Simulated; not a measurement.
Defect migration in cubic BaSnO3: interstitial O, charge state -2. These are PBE, PAW (plane waves to 420 eV) values and carry that method's errors.

60-site cell at the relaxed PBE lattice, one k-point at (0.250, 0.250, 0.250), smearing 0.05 eV, spin-restricted, no finite-size correction. No zero-point or tunnelling terms. Spin-orbit coupling is left out. PBE gaps are too small, and in this host the defect's levels may merge with the bands. The host phase is not the lowest at 0 K, so the defect can set off distortions of the whole cell. The charge state is imposed; whether it is stable for some Fermi level was not computed. Sites that were not tried may lie lower. The start lies 0.19 eV above the lowest site run (PBE).

Barriers: single points on a 2×2×2 k-point mesh shifted by half a step at the bands' geometries.

The step: one O atom jumps by itself (a rearrangement that moves the defect's centre by under 1 Å). Atoms about the jump, Cartesian Å from the middle of the jump, before and after:

```csv
atom,x0,y0,z0,x1,y1,z1
O1,0.01,0.26,0.00,-0.01,-0.26,0.00
Sn2,0.00,-2.52,0.00,0.00,-2.34,0.00
Sn3,0.00,2.34,0.00,0.00,2.52,0.00
O4,-2.06,-1.80,0.00,-2.19,-1.79,0.00
O5,2.19,1.79,0.00,2.06,1.80,0.00
O6,-2.20,1.80,0.00,-2.07,1.81,0.00
O7,2.07,-1.81,0.00,2.20,-1.80,0.00
Ba8,2.01,0.00,-1.95,2.01,-0.01,-1.95
Ba9,2.01,0.00,1.95,2.01,0.00,1.95
Ba10,-2.01,0.01,-1.95,-2.01,0.00,-1.95
Ba11,-2.01,0.00,1.95,-2.01,0.00,1.95
O12,-0.01,2.27,2.14,0.00,2.21,2.09
O13,0.00,-2.21,-2.09,0.00,-2.28,-2.14
O14,0.00,2.28,-2.14,0.00,2.21,-2.09
O15,0.00,-2.21,2.09,0.01,-2.27,2.14
```

Question: Give the saddle-point geometry and the barrier.

Answer: 
```csv
atom,x,y,z
O1,0.00,0.01,-0.01
Sn2,-0.01,-2.37,-0.01
Sn3,0.00,2.40,-0.01
O4,-2.13,-1.78,-0.01
O5,2.12,1.80,-0.01
O6,-2.14,1.82,-0.01
O7,2.14,-1.80,-0.01
Ba8,2.01,0.01,-1.97
Ba9,2.01,0.01,1.95
Ba10,-2.01,0.02,-1.97
Ba11,-2.01,0.01,1.95
O12,0.00,2.23,2.10
O13,-0.01,-2.20,-2.12
O14,0.00,2.23,-2.12
O15,-0.01,-2.21,2.11
```
It lies 0.074 eV above the start and 0.074 eV above the end. The saddle point's order was not checked, and it lies on a symmetry element of the cell, where a band can be held.
